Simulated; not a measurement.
**A computed series for NaCl: response to strain**

Start from NaCl in the rock salt structure (space group Fm-3m, No. 225).

```
CELL_PARAMETERS angstrom
      0.00000     2.84776     2.84776
      2.84776     0.00000     2.84776
      2.84776     2.84776     0.00000
ATOMIC_POSITIONS crystal
  Cl 0.00000 0.00000 0.00000
  Na 0.50000 0.50000 0.50000
```

Cartesian axes are those of the cell as printed.

Strains are applied to the cell and any free atomic positions relax; under stress the whole cell relaxes.

The values are results of PBE (PAW; 420 eV plane waves; without spin-orbit coupling), not measurements.

Candidates:
(a) tensor shear ε_xy = −2.47 %
(b) isotropic strain +1.82 %
(c) uniaxial stress, 2 GPa compression along z
(d) uniaxial stress, 0.5 GPa compression along z
(e) strain tensor (xx, yy, zz, yz, xz, xy) = (−0.50, −0.09, −0.04, +1.01, +0.12, +0.80) %

For the base:

* **Band gap**: 5.00 eV

### Question
Order them by band gap, highest first.

### Answer
(c) uniaxial stress, 2 GPa compression along z (5.06 eV), (d) uniaxial stress, 0.5 GPa compression along z (5.02 eV), (e) strain tensor (xx, yy, zz, yz, xz, xy) = (−0.50, −0.09, −0.04, +1.01, +0.12, +0.80) % (4.97 eV), (a) tensor shear ε_xy = −2.47 % (4.89 eV), (b) isotropic strain +1.82 % (4.80 eV)

Beyond what the load breaks, stability against distortions was not tested.
